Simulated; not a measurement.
**BaFI (P4/nmm, No. 129)**

Level of theory: PBE0 (PAW).

Settings: plane-wave cutoff 460 eV, 6×6×4 k mesh (along the axes of the cell as run), Fermi–Dirac smearing 0.01 eV, scalar-relativistic PAW data made under PBE.

Cell (relaxed with PBEsol):

```xyz
6
Lattice="4.5966 0.0000 0.0000 0.0000 4.5966 0.0000 0.0000 0.0000 7.8947" Properties=species:S:1:pos:R:3 pbc="T T T"
Ba     0.0000     2.2983     6.5491
Ba     2.2983     0.0000     1.3456
I      2.2983     0.0000     5.1268
I      0.0000     2.2983     2.7679
F      2.2983     2.2983     0.0000
F      0.0000     0.0000     0.0000
```

* **band gap**: 5.57 eV (on the SCF k mesh)

Note: cell and atoms aren't relaxed at this level (largest force component 0.08 eV/Å, pressure 1.9 GPa).

Spin–orbit coupling is not included.

Computed values are for the static lattice.

The result took around 7 core-minutes (rough).

The program is a first-principles code.
